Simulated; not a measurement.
# Element substitutions in Si

The reference is Si in the diamond structure (space group Fd-3m, No. 227; a = 5.470 Å).

Each row replaces one element on all its sites; cell and atoms are relaxed.

Levels (PAW, earlier PAW set): PBE (420 eV, no SOC); r2SCAN (500 eV, no SOC).

The base cell above is that of PBE; each level relaxes its own structures.

```csv
case,"volume per atom, PBE","volume per atom, r2SCAN"
Si → Ir,21.57 Å³,___
Si → Al,27.64 Å³,___
Si → P,20.66 Å³,20.03 Å³
```

**Question.** Some entries are withheld; estimate them.

**Answer.** 
- Si → Ir, volume per atom, r2SCAN: 21.09 Å³
- Si → Al, volume per atom, r2SCAN: 27.36 Å³

PBE lies above r2SCAN in every row, by 0.27 Å³ to 0.64 Å³. They put the cases in the same order.

No phonon test of stability was made. As relaxed here, Ir, Al and P are hypothetical phases, not in the database extracts checked. All final runs are without spin polarisation.
